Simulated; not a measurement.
## H on the O site in spinel ZnGa2O4

Computed with PBE, PAW (plane waves to 420 eV). A 1×1×1 supercell of 56 sites was used; the energies come from a 2×2×2 Γ-centred sampling of its zone. Site at the start: the O site. Finite-size correction: monopole term and site-potential alignment. Dielectric constants: PBE linear response of the host. Finite-size and sampling errors can reach tenths of an eV here.  Spin–orbit coupling is left out. Each state is the lowest found from its start.

```json
[
 {"charge": "+1", "moment (μB)": "not spin-polarised", "point group": "C3v", "largest move off a lattice site (Å)": "0.20", "image correction with alignment (eV)": "0.06"},
 {"charge": "0*", "moment (μB)": "quenched", "point group": "C3v", "largest move off a lattice site (Å)": "0.21", "image correction with alignment (eV)": "–"},
 {"charge": "−1*", "moment (μB)": "not spin-polarised", "point group": "C3v", "largest move off a lattice site (Å)": "0.28", "image correction with alignment (eV)": "–"}
]
```

* At this level the carrier isn't localised at the defect: at charge 0 electrons occupy the conduction band; at charge −1 electrons occupy the conduction band. Such a state is shallow or no state of the defect, and this cell gives it no level.

Point groups are those of the whole cell at tolerances of 0.03 and 0.1 Å ("near" where only the looser one holds); none is given for unsettled states.

Starting moments that weren't kept: charge 0 began with 1 μB and ended with 0.0.

Flagged in the runs: a host whose relaxation on this sampling wasn't shown to rest.

All states together cost about 50 core-minutes (a rough figure).
